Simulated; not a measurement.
# A computed series for PbF2: pressure series

Start from PbF2 in the fluorite structure (space group Fm-3m, No. 225; a = 6.0007 Å).

Cell and atoms are relaxed at each pressure.

The values are results of PBE (PAW; 420 eV plane waves; without spin-orbit coupling), not measurements.

Notes on the quantities. enthalpy: H = E + PV relative to the base's energy.

```json
[
 {"change": "base", "lattice parameter a": "6.001 Å", "enthalpy": "–", "gap character": "indirect, W → X", "electron mass": "2.5 mₑ along k, 0.51 mₑ across (at X)", "band gap": "4.42 eV"},
 {"change": "pressure −2 GPa", "lattice parameter a": "6.066 Å", "enthalpy": "-0.23 eV/atom", "gap character": "indirect, L → X", "electron mass": "2.2 mₑ along k, 0.51 mₑ across (at X)", "band gap": "4.41 eV"},
 {"change": "pressure −1 GPa", "lattice parameter a": "6.032 Å", "enthalpy": "-0.11 eV/atom", "gap character": "indirect, W → X", "electron mass": "2.3 mₑ along k, 0.51 mₑ across (at X)", "band gap": "4.42 eV"},
 {"change": "pressure 1.8 GPa", "lattice parameter a": "5.950 Å", "enthalpy": "+0.20 eV/atom", "gap character": "indirect, W → X", "electron mass": "2.7 mₑ along k, 0.50 mₑ across (at X)", "band gap": "4.42 eV"},
 {"change": "pressure 4.2 GPa", "lattice parameter a": "5.891 Å", "enthalpy": "+0.46 eV/atom", "gap character": "indirect, W → X", "electron mass": "–", "band gap": "4.41 eV"},
 {"change": "pressure 9 GPa", "lattice parameter a": "5.794 Å", "enthalpy": "+0.96 eV/atom", "gap character": "indirect, W → X", "electron mass": "–", "band gap": "4.39 eV"},
 {"change": "pressure 30 GPa", "lattice parameter a": "5.523 Å", "enthalpy": "+2.92 eV/atom", "gap character": "indirect, W → Γ–X (80 % along)", "electron mass": "1.5 mₑ along k, 0.52 mₑ across (off the special points)", "band gap": "4.25 eV"},
 {"change": "pressure 45 GPa", "lattice parameter a": "5.398 Å", "enthalpy": "+4.19 eV/atom", "gap character": "indirect, W → Γ–X (80 % along)", "electron mass": "1.4 mₑ along k, 0.51 mₑ across (off the special points)", "band gap": "4.11 eV"},
 {"change": "pressure 60 GPa", "lattice parameter a": "5.300 Å", "enthalpy": "+5.38 eV/atom", "gap character": "indirect, W → Γ–X (73 % along)", "electron mass": "0.83 mₑ along k, 0.55 mₑ across (off the special points)", "band gap": "3.95 eV"}
]
```

Spin-orbit coupling, missing from the scalar runs, can matter with Pb. Load acts through the strain it causes; cell and atoms are relaxed under it. Masses are band curvatures over ±0.01 Å⁻¹ around the edge. Along k means along the line from Γ to the band edge. Stability against distortions was not tested. Competing high-pressure phases were not computed.
